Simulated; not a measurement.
Given:

```xyz
2
Lattice="3.2165 0.0000 0.0000 0.0000 4.5488 0.0000 0.0000 0.0000 15.0000" Properties=species:S:1:pos:R:3 pbc="T T T"
N      2.4124     2.0153     7.5000
Ga     0.8041     1.3963     7.5000
```

No spin polarisation.

Calculations: PBE/PAW, no spin-orbit coupling, earlier PAW set. k-mesh 10×7×1 (Γ-centred); smearing 0.05 eV (Fermi–Dirac). The cell is a slab with vacuum along z.

Problem. Predict the gap character.

Solution. Indirect, U → Γ.

Problem. Predict the smallest direct gap.

Solution. 1.95 eV.

Problem. Estimate the band gap.

Solution. 1.55 eV.

No phonon test of stability was made. The cell was made from GaN in the zinc blende structure (space group F-43m, No. 216) by this change: a free-standing slab of 1 layer (2 atoms, 2 a layer) is cut normal to [110], with 15 Å of vacuum and the in-plane cell held at bulk. This is not the structure that GaN has at room temperature and ambient pressure.
